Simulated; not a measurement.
**MgSe: response to strain**

Base system: MgSe in the rock salt structure (space group Fm-3m, No. 225).

```
CELL_PARAMETERS angstrom
      0.00000     2.69565     2.69565
      2.69565     0.00000     2.69565
      2.69565     2.69565     0.00000
ATOMIC_POSITIONS crystal
  Mg 0.00000 0.00000 0.00000
  Se 0.50000 0.50000 0.50000
```

Cartesian axes are those of the cell as printed.

Strains are applied to the cell and any free atomic positions relax; under biaxial strain the out-of-plane vector relaxes too.

All numbers come from Kohn–Sham DFT with the LDA functional, run with PAW and 420 eV plane waves, scalar-relativistic without spin-orbit coupling.

```csv
"biaxial strain, plane normal [111], relaxed out of plane (%)",band gap (eV)
0,1.72
0.42,1.66
0.83,1.61
1.25,?
1.67,1.50
2.08,1.45
2.5,1.40
```

Q: Fit E_g = E₀ + Dε (ε in %) to the rows shown and predict the withheld row.

A: Least squares on the printed values gives E₀ = 1.72 eV, D = -128 meV per % of strain (largest residual 0.00 eV); this predicts 1.56 eV, and the run gives 1.56 eV, in agreement.

Whether these cells are dynamically stable was not tested.
